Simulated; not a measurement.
Worked example: self-consistent single point of a (111) slab of TiB2 (cut from a parent of space group no. 191; 15 atoms in the cell).

Computed with PBE, PAW files (plane waves).

```
TiB2
1.0
    4.52198     0.00000     0.00000
    1.35023     4.31568     0.00000
    0.00000     0.00000    18.16510
Ti B
5 10
Direct
  0.49656   0.40872   0.36801
  0.90654   0.81869   0.44343
  0.31652   0.22867   0.51885
  0.72650   0.63865   0.59428
  0.13648   0.04863   0.66970
  0.62491   0.87039   0.33030
  0.95824   0.53706   0.33030
  0.03489   0.28037   0.40572
  0.36822   0.94704   0.40572
  0.44487   0.69035   0.48114
  0.77820   0.35702   0.48114
  0.85484   0.10033   0.55657
  0.18818   0.76700   0.55657
  0.26482   0.51031   0.63199
  0.59816   0.17697   0.63199
```

Reference input (self-consistent single point, DFT, PBE, plane waves, PAW files): basis.ecutwfc = 420 eV; kpoints.mp_grid.grid = 5 5 1; hamiltonian.xc = pbe; hamiltonian.pseudopotentials = {kind: paw} (the program's default PAW files); scf.occupations.method = cold; scf.occupations.width = 0.05 eV; efield.axis = 3; efield.dipole_correction = true. This run's input differs from it in these lines:

Input:
```diff
@@ -24,3 +24,3 @@
 kpoints:
-  mp_grid: { grid: [5, 5, 1] }
+  mp_grid: { grid: [6, 6, 1] }
 hamiltonian:
@@ -32,3 +32,3 @@
 scf:
-  occupations: { method: cold, width: 0.05 }
+  occupations: { method: cold, width: 0.03 }
 output:
```

Log, with long lists cut:

```
SCF iter   1: F=—  HF=-14077.507012 eV  |F-HF|=—  |Δ(HF+E_count)|=         —  Δρ=8.08e-2  dr2=7.00e1  ethr=3.10e-3  p=0.000 e·Å  D=1.86e-6 V/Å  ΔV_dip=-0.00 eV  dr2_dipole=3.61e0  V_vac-E_F(+/−)=8.63/8.63 eV  ⟨swp⟩=8.4  Hψ=4057  notcnv=0  defer=23
all-band conjugate gradients solve this SCF's bands
efield: sawtooth ramp at fractional position 0.9500 (placed from the atoms, in the widest stretch of the axis that holds none …
   [... lines left out ...]
WARN: efield: at this solve's end the planar-averaged density reaches 2.88e-5 e/Å³ inside the ramp window [0.8949, 0.1051] (bound 1e-5 e/Å³) …
SCF 1 converged in 14 iterations: F = -14063.156065 eV  dr2 = 2.23e-8
Stability not checked (fill_not_monotonic)
Free energy (F): -14063.156065 eV
Internal energy: -14063.154769 eV  (E = F + TS)
E sigma→0 (E₀):  -14063.155633 eV
Entropy (-TS):   -0.001296 eV (-0.086 meV/atom)
Fermi energy:    2.736733 eV
Dipole field:    D = 0.156919 V/Å  (p = 0.307418 e·Å, saw-weighted, corrected)
Work function:   Φ+ = 2.7671 eV   Φ− = 5.6179 eV
Levels:          The Fermi level and band energies are counted from a zero that moves with the ramp; work functions are not
   [... lines left out ...]
  atom   9  B      0.27395835     0.20760261    -1.04839155
  atom  10  B      0.18618349    -0.15026588    -0.09197424
  atom  11  B     -0.08781755     0.22255832    -0.09197424
  atom  12  B      0.06804535    -0.16948107     0.42928582
  atom  13  B     -0.14143147     0.11554715     0.42928582
  atom  14  B      0.08957595    -0.42163438     0.24448566
  atom  15  B     -0.37565270     0.21138696     0.24448566
```

The run converged in 14 iterations. Against the reference run the free energy hardly moves (within 1 meV/atom) and the largest force goes from 2.910 to 2.967 eV/Å.

The starting cell comes from a database of computed structures (which also holds hypothetical and non-ambient phases and stackings), without a prior relaxation at this level. The slab is cut from that crystal, and its faces are unrelaxed. Its lattice was rescaled in the plane by a random factor within 2.5 % of one. Spin polarisation is off. Forces in this geometry exceed 1 eV/Å.

Cost on one core of a shared machine: roughly 40 s.
